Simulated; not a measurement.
**HfN: response to strain**

Take HfN in the rock salt structure (space group Fm-3m, No. 225; a = 4.548 Å; relaxed with 0.1 eV smearing) as the base. Axes: x, y, z lie along the cube axes.

Strains are applied to the cell and any free atomic positions relax.

The values are results of Kohn–Sham DFT with the PBE functional, run with PAW and 420 eV plane waves, no SOC, not measurements.

Notes on the quantities. pressure: mean of the normal stresses, compression positive; energy relative to the base: free energy F.

| case | pressure | energy relative to the base |
|---|---|---|
| base | 0.0 GPa | 0 meV/atom |
| tensor shear ε_xy = +0.86 % | 0.0 GPa | +1.3 meV/atom |
| tensor shear ε_xy = +0.29 % | 0.0 GPa | +0.1 meV/atom |
| tensor shear ε_xy = +0.57 % | 0.0 GPa | +0.6 meV/atom |
| tensor shear ε_xy = +1.71 % | 0.1 GPa | +5.1 meV/atom |
| tensor shear ε_xy = +2.00 % | 0.1 GPa | +6.9 meV/atom |
| tensor shear ε_xy = +1.14 % | 0.0 GPa | +2.3 meV/atom |
| tensor shear ε_xy = +1.43 % | 0.1 GPa | +3.5 meV/atom |

Stability against distortions was not tested. All final runs are without spin polarisation. An odd electron count without spin: HfN.
